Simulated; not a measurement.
Amorphous Hf$_{17}$O$_{36}$Al, 54 atoms at 8.46 g/cm³, one PBE-relaxed geometry, zone centre. Methods: PBE, scalar-relativistic without spin-orbit coupling; r2SCAN, scalar-relativistic without spin-orbit coupling; HSE06, scalar-relativistic without spin-orbit coupling. Plane waves to 420 eV (r2SCAN 500 eV); exact exchange is cut at the cell's faces. The usual formal charges leave 1 holes over, so the level spacing at the Fermi energy parts defect or band states and needn't be the band gap. In the spin-polarised cell the level spacing at the Fermi energy can part levels of unlike spin. At PBE the levels at both edges of the gap are localised (band-tail or defect states), and the nearest spread-out levels lie 4.4 eV apart at the zone centre. The spacing at the Fermi energy is a value of this cell and mesh.

It comes from a melt-quench run on a machine-learned potential (CHGNet), relaxed afterwards by DFT. O atoms were pushed apart under 1.9 Å during the dynamics, to hinder bonds among them. The hot cell started wider than the set density and was brought back towards it in steps. It is the lowest in DFT energy of 2 quenches. It is a model cell: composition and starting density were chosen by hand, and all elements were melted together. No dispersion term was used. Its density started from a set value of 8.68 and ended at 8.46 g/cm³. The simulated quench (nominally 300 K/ps over its main leg) is rapid and tends to freeze in more defects than a deposited or slowly cooled glass has. One small periodic cell is one sample of the glass; other quenches scatter about these values. Volume and shape were free in the relaxation.

The relaxation ran on the zone centre alone. At PBE the level spacing at the Fermi energy is 0.34 eV on a 2×2×2 Γ-centred mesh, and the spacing at the zone centre alone 0.41 eV.

Question: What zone-centre spacing does r2SCAN give, roughly?

Answer: 0.86 eV (+0.45 eV against PBE).

Question: What zone-centre spacing does HSE06 give, roughly?

Answer: 2.09 eV (+1.68 eV against PBE).

The highest filled and the lowest empty state spread over these numbers of atoms (participation numbers): PBE: 10.5 and 3.0; r2SCAN: 8.8 and 2.6; HSE06: 8.6 and 2.4.
